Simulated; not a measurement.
An input (PBE (PAW, scalar-relativistic without spin-orbit coupling)):

Input:
```yaml
crystal:
  lattice:
    - [3.9680245486, 0, 0]
    - [0, 3.9680245486, 0]
    - [0, 0, 11.2478520143]
  atoms:
    - { symbol: P, position: [0.5, 0, 0.3798243712] }
    - { symbol: P, position: [0, 0.5, 0.141506806] }
    - { symbol: P, position: [0.5, 0, 0.858493194] }
    - { symbol: P, position: [0, 0.5, 0.6201756288] }
    - { symbol: Al, position: [0, 0, 0.7403819646] }
    - { symbol: Al, position: [0.5, 0.5, 0.5] }
    - { symbol: Al, position: [0, 0, 0.2596180354] }
    - { symbol: In, position: [0.5, 0.5, 0] }
basis: { ecutwfc: 420, ecutrho_ratio: 4, xc_grid: 2, fft_grid_basis: typed }
kpoints: { mp_grid: { grid: [8, 8, 3] } }
hamiltonian:
  xc: pbe
  dispersion: none
  pseudopotentials: { kind: paw }
scf: { occupations: { method: fermi_dirac, width: 0.05 }, convergence: { dr2_threshold: 0.0000000008 } }
output: { forces: true, stress: true }
checkpoint: { write: state.ck, write_every: 1000 }
```

**Question.** Which symmetry and how many k-points will the program report, and about how many plane waves at Γ?

**Answer.** Space group P-4m2 (ITA 115) with 8 operations, k-points 30 of 192, and 3437 plane waves at Γ.

Each cell is one ordered arrangement of few atoms, which overstates ordering effects compared with a random alloy. No phonon test of stability was made. The cell was made from InP by this change: x(Al) = 0.75, 8 atoms, P-4m2.
